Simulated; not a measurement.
CoF3 (P-1, No. 2; cell taken from a computed entry), treated with r²SCAN (PAW).

Numerical settings: plane-wave cutoff 500 eV, 10×10×10 k mesh, Fermi–Dirac smearing 0.05 eV, spin-polarised with one Co high-spin (Co1, site moment 3.0 μB) and the other low-spin (Co2, 0.1 μB), scalar-relativistic PAW data made under PBE.

Cell (relaxed at this level):

```cif
data_Co2F6
_chemical_formula_sum 'Co2 F6'
_space_group_name_H-M_alt 'P-1'
_space_group_IT_number 2
_space_group_name_Hall '-P 1'
_cell_length_a 4.79515
_cell_length_b 4.81948
_cell_length_c 5.16228
_cell_angle_alpha 62.842
_cell_angle_beta 62.517
_cell_angle_gamma 60.647
loop_
_atom_site_label
_atom_site_type_symbol
_atom_site_symmetry_multiplicity
_atom_site_Wyckoff_symbol
_atom_site_fract_x
_atom_site_fract_y
_atom_site_fract_z
_atom_site_occupancy
Co1 Co 1 a 0.00000 0.00000 0.00000 1
Co2 Co 1 h 0.50000 0.50000 0.50000 1
F1 F 2 i 0.25019 0.87190 0.26076 1
F2 F 2 i 0.60853 0.25614 0.25535 1
F3 F 2 i 0.12372 0.38290 0.75125 1
```

### Question
Predict the band gap.

### Answer

- band gap: 0.63 eV (on the SCF k mesh)

Note: this gap belongs to the mixed high-spin/low-spin state above, not to real CoF3, a rhombohedral antiferromagnet with all Co high-spin; the magnetic order was assumed, not searched for or taken from measurement; a magnet's gap depends somewhat on the PAW data; the relaxation could not lower the start's symmetry, so the cell can be a saddle point above a distorted one.

Computed values are for the static lattice.
